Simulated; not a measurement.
Start of a relaxation of (Al,Tl)As alloy cell Al5Tl3As8 (zinc blende start), prepared with a machine-learned potential:

```xyz
16
Lattice="0.0000 5.9757 5.9757 5.9751 0.0006 5.9751 5.9757 5.9757 0.0000" Properties=species:S:1:pos:R:3 pbc="T T T"
Al     0.0245    -0.0245     0.0245
Al     3.0028     2.9729    -0.0040
Tl     2.9610     0.0011     2.9610
Tl     5.9745     3.0147     2.9610
Al    -0.0040     2.9729     3.0028
Al     3.0028     5.9797     3.0028
Tl     2.9610     3.0147     5.9745
Al     5.9565     5.9948     5.9565
As     1.4021     1.6008     1.4021
As     4.3749     4.5736     1.4021
As     4.5869     1.3888     4.5869
As     7.4761     4.4753     4.6779
As     1.4021     4.5736     4.3749
As     4.4788     7.4726     4.4788
As     4.6779     4.4753     7.4761
As     7.4761     7.2735     7.4761
```

All values below come from PBE (plane waves to 420 eV, PAW). Spin–orbit coupling is left out. Its k-point mesh 4×4×4, Fermi–Dirac width 0.01 eV.

Held fixed: nothing of the cell; free forces relaxed under 0.03 eV/Å.

**Question.** What does it relax into, and how much energy is released?

**Answer.** The energy falls by 0.043 eV, and the end has space group R3m, which the start had and the run cannot lower.

```xyz
16
Lattice="0.0000 5.9495 5.9495 5.9564 -0.0069 5.9564 5.9495 5.9495 0.0000" Properties=species:S:1:pos:R:3 pbc="T T T"
Al     0.0122    -0.0122     0.0122
Al     2.9761     2.9734     0.0034
Tl     2.9615    -0.0037     2.9615
Tl     5.9532     2.9880     2.9615
Al     0.0034     2.9734     2.9761
Al     2.9761     5.9460     2.9761
Tl     2.9615     2.9880     5.9532
Al     5.9505     5.9484     5.9505
As     1.4030     1.5714     1.4030
As     4.3780     4.5465     1.4030
As     4.5602     1.3893     4.5602
As     7.4416     4.4573     4.6433
As     1.4030     4.5465     4.3780
As     4.4640     7.4349     4.4640
As     4.6433     4.4573     7.4416
As     7.4416     7.2556     7.4416
```
